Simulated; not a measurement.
BaHfO3 (Pm-3m), PBE, rigid bands. Condition of this run: functional PBE, cell relaxed with it. Band gap 3.62 eV, N_c = 4.18e19 cm⁻³ and N_v = 4.61e20 cm⁻³ at 300 K, conductivity masses of 0.524 mₑ (electrons) and 2.17 mₑ (holes). Take k_BT = 0.02585 eV.

**Question.** Find the intrinsic carrier density and the intrinsic Fermi level.

**Answer.** n_i = √(N_c N_v) exp(−E_g/2k_BT) = 1.39e20 × exp(−70.01) = 5.4e-11 cm⁻³. The level lies (k_BT/2) ln(N_v/N_c) = 31 meV from mid-gap (positive towards the conduction band). Each 0.1 eV added to the gap lowers n_i by a factor of 6.9.

**Question.** What thermal injection velocity √(2k_BT/πm) limits a ballistic channel?

**Answer.** 7.43e6 cm/s for electrons and 3.65e6 cm/s for holes, a ratio of √(m_h/m_e) = 2.03, for dilute carriers.

**Question.** A film of it is 2 nm thick. Estimate the confinement energies in an infinite well.

**Answer.** ħ²π²/(2m t²) = 0.376 eV·nm²/(m/mₑ × t²) gives 179 meV for electrons and 43.3 meV for holes, so the gap would widen to about 3.84 eV. Finite barriers and nonparabolic bands lower this, and with several valleys or bands the heaviest mass along the normal sets the lowest level, not this average.

Rigid bands with the computed gap; masses take one relaxation time for all states. Spin-orbit coupling is left out; with 5d elements it also splits d-like band edges.

Computed structure with no diffraction record at hand here (it may be known, metastable or hypothetical): BaHfO3 (Pm-3m).
